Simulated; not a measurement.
```yaml
crystal:
  lattice:
    - [3.68933, 0.00000, 0.00000]
    - [0.00000, 10.68437, 0.00000]
    - [0.00000, 0.00000, 4.34154]
  atoms:
    - { symbol: Ge, position: [0.75000, 0.37514, 0.63399] }
    - { symbol: Ge, position: [0.25000, 0.12486, 0.13399] }
    - { symbol: Ge, position: [0.25000, 0.62486, 0.36601] }
    - { symbol: Ge, position: [0.75000, 0.87514, 0.86601] }
    - { symbol: S, position: [0.75000, 0.65077, 0.99492] }
    - { symbol: S, position: [0.25000, 0.84923, 0.49492] }
    - { symbol: S, position: [0.25000, 0.34923, 0.00508] }
    - { symbol: S, position: [0.75000, 0.15077, 0.50508] }
```

No spin polarisation.

Method: PBE-D3(BJ) (plane waves to 420 eV, PAW, no spin-orbit coupling). Γ-centred 9×3×8 mesh, Fermi–Dirac width 0.05 eV.

Problem. The cell is strained biaxially in the xy plane and relaxed along z. Predict the mean stress in the xy plane, smallest direct gap and gap character.

Solution. 
- Mean in-plane stress (compression positive) = -0.2 GPa
- Smallest direct gap = 1.25 eV
- Gap character = indirect, Γ–Z (67 % along) → Γ

The cells carry an imposed strain or load. No phonon test of stability was made. The cell was made from GeS in the GeS type structure (space group Pnma, No. 62; layered, stacked along the Cartesian y axis) by this change: biaxial strain +0.22 %, plane normal [001], relaxed out of plane. The D3 term's C6 switches between coordination references near this geometry, which can add small steps to energies.

The program is a code for electronic structure.
